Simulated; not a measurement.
## H on the 1x1 (001) surface of tetragonal WSi2 (cut with top plane Si), one in a 2x2 cell, started at the site 'over W at depth 1.3 Å'

Computed with PBE (plane waves to 420 eV, PAW).

Slab: 25 atoms, 6.4 Å thick at the start under the adsorbate (thin: gaps and levels are the slab's own); k 5x5x1, smearing 0.1 eV, dipole-corrected; 12 atoms held, the rest relaxed; held to the start's symmetry, so lower structures may exist; no spin, no spin-orbit, no U, no dispersion correction. At the end it is bonded to W. In PBE this state lies 0.70 eV over the lowest of the starts that converged ('top Si').

| Quantity | Value |
|---|---|
| adsorption energy against ½ H2(g) | 120 meV |
| work function of the top face | 4.51 eV |
| change of the work function | 0.024 eV |
| change of the step from the bottom to the top vacuum level, against the clean slab | 0.011 eV |
| energy released by relaxation | 0.29 eV |
| height of the binding atom over the mean of the host atoms within 0.3 Å of the top one | 0.521 Å |
| nearest host atoms of the binding atom | W at 1.78 Å, Si at 2.36 Å, Si at 2.36 Å |
| largest move of a host atom | 0.06 Å |
| cost | very roughly 8 core-minutes |

A negative adsorption energy means that the adsorbate is more stable on the surface than in its reference.
